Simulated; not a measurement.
A 32-atom cell of Ga(P,N) started in the zinc blende structure, site fractions P 0.812, N 0.188, short-range order -0.09 among the nearest mixed sites of the first mixed sublattice (0 is random, a negative value favours unlike neighbours), space group C2 at the end. The mixed sublattice has 16 sites.

The mixing enthalpy is taken against the end members in the zinc blende type (which need not be the stable form of GaN), relaxed in the same cell and mesh.

These are PBE (plane waves to 420 eV, PAW) values and carry that method's errors. Scalar-relativistic, without spin–orbit coupling; PBE gaps are too small against experiment. Its k-point mesh 3×3×3, Fermi–Dirac width 0.01 eV.

| cell | energy at zero smearing (eV) |
|---|---|
| GaP | -72632.950 |
| GaN | -66686.523 |
| Ga16N3P13 | -71515.009 |

Work out the mixing enthalpy per mixed site and the interaction parameter Ω of a regular solution.

With x = 3/16 of the second end member, ΔH = [-71515.009 − 13/16 × (-72632.950) − 3/16 × (-66686.523)] / 16 = 186.6 meV against the separate end members. Ω = ΔH / x(1 − x) = 1225 meV.
